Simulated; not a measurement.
Take Li$_{2}$S in the anti-fluorite structure (space group Fm-3m, No. 225; a = 5.6549 Å) as the base. Axes: x, y, z lie along the cube axes.

Method: PBEsol, PAW, 420 eV (no spin-orbit coupling).

One thing is altered: uniaxial strain ε_zz = +1.00 %, all other strain components held at zero, atoms relaxed at fixed cell.

Question: Predict the stress tensor and what it implies for the stiffness.

Answer: Stress of the strained cell less that of the base (GPa, compression positive):
```
  -0.19    0.00    0.00
   0.00   -0.19    0.00
   0.00    0.00   -0.85
```

Then −Δσ_ii/ε with ε = 0.0100 gives relaxed-ion elastic constants: C33 ≈ 85 GPa.

Whether these cells are dynamically stable was not tested.
